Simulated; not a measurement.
# Response to strain in Si

Base system: Si in the diamond structure (space group Fd-3m, No. 227; a = 5.434 Å). Axes: x, y, z lie along the cube axes.

Strains are applied to the cell and any free atomic positions relax.

Level of theory: PBEsol (PAW; 420 eV plane waves; scalar-relativistic without spin-orbit coupling).

Notes on the quantities. energy relative to the base: free energy F.

| uniaxial strain ε_zz (%) | energy relative to the base (meV/atom) |
|---|---|
| -3 | 8.9 |
| -2.5 | 6.2 |
| -2 | ? |
| -1.5 | 2.2 |
| -1 | 1.0 |
| -0.5 | 0.2 |
| 0 | 0.0 |

**Question.** Fit ΔE = Aε² + Bε³ (ε in %) to the rows shown and predict the withheld row.

**Answer.** Least squares on the printed values gives A = 0.983 and B = -0.0024 meV/atom (largest residual 0.0 meV/atom); this predicts 4.0 meV/atom, and the run gives 3.9 meV/atom, in agreement.

No phonon test of stability was made.
